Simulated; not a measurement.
## Convergence study of the k-point mesh for Ni (Fm-3m, 1 atom in the cell)

```xyz
1
Lattice="0.0000 1.7547 1.7547 1.7547 0.0000 1.7547 1.7547 1.7547 0.0000" Properties=species:S:1:pos:R:3 pbc="T T T"
Ni     0.0000     0.0000     0.0000
```
Moments meant for the start (each program seeds them in its own way; μB, in the order of the atoms Ni): 1.0.

Method: PBE (plane waves, PAW).

Base settings: basis.ecutwfc = 420 eV; kpoints.mp_grid.grid = 16 16 16; hamiltonian.xc = pbe; hamiltonian.pseudopotentials = {kind: paw} (the program's default PAW files); magnetization.spin_polarized = true; scf.occupations.method = gaussian; scf.occupations.width = 0.1 eV.

The second cell is the first with its lattice scaled by 0.98.

Only quantities that move along the ladder and can be compared are tabulated.

All runs end with a net moment, whose size itself depends on the mesh, most strongly on the coarse ones.

The starting cell has typed, rounded lattice constants, without a prior relaxation at this level. Its lattice was rescaled by up to half a per cent. With one magnetic atom in the cell only a parallel order is possible. The program's pressure includes its estimate of the finite-basis (Pulay) stress.

Steps (kpoints.mp_grid.grid): 3 3 3; 4 4 4; 5 5 5; 6 6 6; 7 7 7; 8 8 8; 9 9 9; 10 10 10; 11 11 11; 12 12 12; 14 14 14; 15 15 15; 16 16 16; 17 17 17; 19 19 19; 21 21 21; 23 23 23; 25 25 25; 28 28 28; 31 31 31; 35 35 35; 39 39 39; 43 43 43; 48 48 48; 53 53 53.

Q: What is the coarsest kpoints.mp_grid.grid that holds the free energy within 2 meV/atom of the last step, with all finer ones?

A: 15 15 15; the step before is off by 3.1 meV/atom.

Q: What is the coarsest kpoints.mp_grid.grid that holds the pressure within 0.05 GPa of the last step, with all finer ones?

A: 28 28 28; the step before is off by 0.06 GPa.

Q: What is the coarsest kpoints.mp_grid.grid that holds the energy of the compressed cell less the first within 0.2 meV/atom of the last step, with all finer ones?

A: 31 31 31; the step before is off by 0.24 meV/atom.

```tsv
kpoints.mp_grid.grid	free energy less the last step's (meV/atom)	energy of the compressed cell less the first (meV/atom)	pressure (GPa)	net moment (μB/atom)
3 3 3	100.53	69.05	9.72	1.111
4 4 4	-76.34	20.01	-1.68	0.594
5 5 5	67.94	50.84	5.61	0.949
6 6 6	-25.40	29.88	0.68	0.639
7 7 7	9.03	30.13	1.05	0.500
8 8 8	-0.97	34.84	1.85	0.699
9 9 9	-4.76	29.77	0.70	0.511
10 10 10	-3.26	35.85	2.12	0.728
11 11 11	-0.53	31.75	1.18	0.580
12 12 12	0.38	35.10	2.01	0.691
14 14 14	3.08	32.44	1.46	0.604
15 15 15	-1.54	34.04	1.70	0.658
16 16 16	0.08	32.38	1.34	0.600
17 17 17	0.34	34.40	1.79	0.665
19 19 19	1.11	33.76	1.76	0.657
21 21 21	0.41	32.89	1.52	0.625
23 23 23	-0.08	32.99	1.49	0.623
25 25 25	-0.13	33.23	1.53	0.631
28 28 28	0.17	33.14	1.56	0.633
31 31 31	0.09	33.48	1.63	0.643
35 35 35	0.04	33.25	1.57	0.635
39 39 39	-0.03	33.40	1.58	0.637
43 43 43	0.00	33.42	1.60	0.639
48 48 48	0.00	33.41	1.59	0.638
53 53 53	0.00	33.39	1.59	0.638
```

The energy difference between the two cells stays within 1 meV/atom of the last step's from 19 19 19 on, the total from 21 21 21 on. The mesh errors of the two cells don't reliably cancel: at 16 16 16 the total is only 0.08 meV/atom from the last step's, while the difference is about 1 meV/atom off.

Two neighbours can agree and both be off: 6 6 6 and 7 7 7 differ by 0.25 meV/atom in the energy of the compressed cell less the first, yet lie about 3.3 meV/atom from the last step.

Keys are those of the program.
